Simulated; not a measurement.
```
CELL_PARAMETERS angstrom
      2.77640     0.00000     0.00000
     -1.38820     2.40443     0.00000
      0.00000     0.00000    31.39399
ATOMIC_POSITIONS crystal
  Re 0.00000 0.00000 0.00033
  Re 0.33333 0.66667 0.07143
  Re 0.00000 0.00000 0.14286
  Re 0.33333 0.66667 0.21428
  Re 0.00000 0.00000 0.28538
  Re 0.33333 0.66667 0.35724
  Re 0.66667 0.33333 0.42847
  Re 0.00000 0.00000 0.50033
  Re 0.66667 0.33333 0.57143
  Re 0.00000 0.00000 0.64286
  Re 0.66667 0.33333 0.71428
  Re 0.00000 0.00000 0.78538
  Re 0.66667 0.33333 0.85724
  Re 0.33333 0.66667 0.92847
```

Calculation: PBE (plane waves to 420 eV, PAW). Spin–orbit coupling is left out. Its k-point mesh 27×27×3, Fermi–Dirac width 0.1 eV.

Problem. This stack holds a planar fault. Which, and at what energy?

Solution. 2 × I2 fault in 2H of Re, layers hhhhhcchhhhhcc; about 205 mJ/m² each.
